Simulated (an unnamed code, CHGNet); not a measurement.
# L1₀ (CuAu-type) FePt, formation enthalpy

Reference value: -0.238 ± 0.02 eV/atom (measured, 298 K, copied from a table, unchecked, no zero-point or thermal correction; as tabulated in Wang et al. (2021), doi:10.1038/s41598-021-94550-5).

Problem. What do CHGNet 0.3.0, LDA, PBE, PBEsol, PBE-D4, rVV10, r²SCAN, HSE06, PBE0 give, and how far is each from the reference?

Solution. 
```
level (code)           value (eV/atom)  difference (eV/atom)
---------------------  ---------------  --------------------
CHGNet 0.3.0 (CHGNet)           -0.111                +0.127
LDA (unnamed code)                    -0.157                +0.081
PBE (unnamed code)                    -0.229                +0.009
PBEsol (unnamed code)                 -0.200                +0.038
PBE-D4 (unnamed code)                 -0.202                +0.036
rVV10 (unnamed code)                  -0.178                +0.060
r²SCAN (unnamed code)                 -0.340                -0.102
HSE06 (unnamed code)                  -0.531                -0.293
PBE0 (unnamed code)                   -0.549                -0.311
```

Within 0.050 eV/atom of the reference, a margin picked here for doubts on the reference and the settings, and for temperature and zero-point motion, and so too close to rank: PBE (+0.009 eV/atom), PBE-D4 (+0.036 eV/atom), PBEsol (+0.038 eV/atom). PBE0 (-0.311 eV/atom) lies farthest from it.

The reference has no zero-point or thermal correction, while the calculations are for a static lattice, so the differences are not the levels' errors alone. Spin-polarised runs: LDA (parallel moments), PBE (parallel moments), PBEsol (parallel moments), PBE-D4 (parallel moments), rVV10 (parallel moments), r²SCAN (parallel moments), HSE06 (parallel moments), PBE0 (parallel moments). Density-functional levels without +SOC have no spin–orbit coupling, which shifts binding energies of heavy elements. CHGNet 0.3.0 was trained on energies with corrections fitted to measured formation enthalpies, but these act on compounds with anions, such as oxides, and not on alloys like FePt. Each level is taken at its own relaxed cell. That of CHGNet 0.3.0 has left the L1₀ shape for one near the CsCl type (two-atom cell with a = 2.93 Å and c = 3.25 Å, against 2.73 Å and 3.76 Å with PBE), so its value isn't one for true L1₀ FePt. The unnamed code's density-functional and Hartree–Fock values are scalar-relativistic unless marked +SOC, with PAW data made under PBE.

Machine-learned potentials (CHGNet 0.3.0) are trained on DFT data, which may include these solids.

Differences are worked out from the printed values.

The unnamed code is a program for electronic structure.
